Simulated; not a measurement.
The reference is ZnSe in the zinc blende structure (space group F-43m, No. 216; a = 5.733 Å). Axes: x, y, z lie along the cube axes.

Level of theory: PBE, spin-orbit coupling left out.

Before the change:

The valence-band top at Γ comes out as 0.00, 0.00, 0.00 eV.

Perturbation: strain tensor (xx, yy, zz, yz, xz, xy) = (−1.84, +0.54, −0.20, −0.62, −0.37, +0.56) %; the atoms relax in the strained cell.

Question: Predict the new stress and valence-band top at Γ.

Answer: The stress (xx, yy, zz, yz, xz, xy; compression positive) is (1.33, 0.52, 0.79, 0.46, 0.28, -0.43) GPa; the valence-band top at Γ (three highest levels, from the VBM) goes from 0.00, 0.00, 0.00 eV to 0.00, -0.05, -0.13 eV.

The levels and masses belong to the bands next to the band gap. Stability against distortions was not tested.
